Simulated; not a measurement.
The parent structure is WSe$_{2}$ in the 2H-MoS2 type structure (space group P6_3/mmc, No. 194; a = 3.300 Å, c = 13.151 Å; layered, stacked along the Cartesian z axis).

Computed with Kohn–Sham DFT with the r2SCAN+rVV10 functional, run with PAW and 500 eV plane waves, no spin-orbit coupling.

Before the change:

- Width of the top valence band: 1.58 eV
- Band gap: 1.12 eV

It is then changed as follows: cell and atoms relaxed at a pressure of 3 GPa.

Problem. Estimate the effect on the width of the top valence band.

Solution. The width of the top valence band grows by 0.10 eV, from 1.58 eV to 1.68 eV.

Problem. Predict the new band gap.

Solution. The band gap shrinks by 0.19 eV (1.12 eV → 0.93 eV).

With W present, leaving out spin-orbit coupling can change the band edges. Load acts through the strain it causes; cell and atoms are relaxed under it. Whether these cells are dynamically stable was not tested.
